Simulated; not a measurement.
## The (115) surface of silicon, from a spin-polarised start, 2 pairs of surface atoms bonded, Cl on both atoms of one pair (paired Si at depth 0.0 Å) alone (bottom of the slab: built like the top, H on every dangling bond, free)

The numbers are results of PBE (plane waves to 420 eV, PAW), not measurements.

Set-up: 56 atoms, 15.8 Å thick at the start with caps and adatoms; mesh 4x3x1; 0.025 eV smearing; dipole correction on; 8 atoms held, the rest relaxed; no symmetry held; spin-polarised from one start with parallel moments (other orders not tried), ending with about 2.0 μB a cell; orders that need a larger cell were not tried, no spin-orbit, no U. In PBE it lies 0.41 eV a 1x1 cell over the lowest computed structure of the same composition (2 pairs of surface atoms bonded, Cl on both atoms of one pair (paired Si at depth 1.1 Å) alone, spin-polarised start).

```json
{
 "gap_of_the_slab_on_its_k_mesh": "0.31 eV",
 "highest_filled_level_below_the_top_vacuum_level": "5.35 eV",
 "energy_released_by_relaxation": "2.26 eV",
 "magnetic_moment_of_the_cell": "2.00 μB",
 "cost": "roughly 50 core-minutes"
}
```
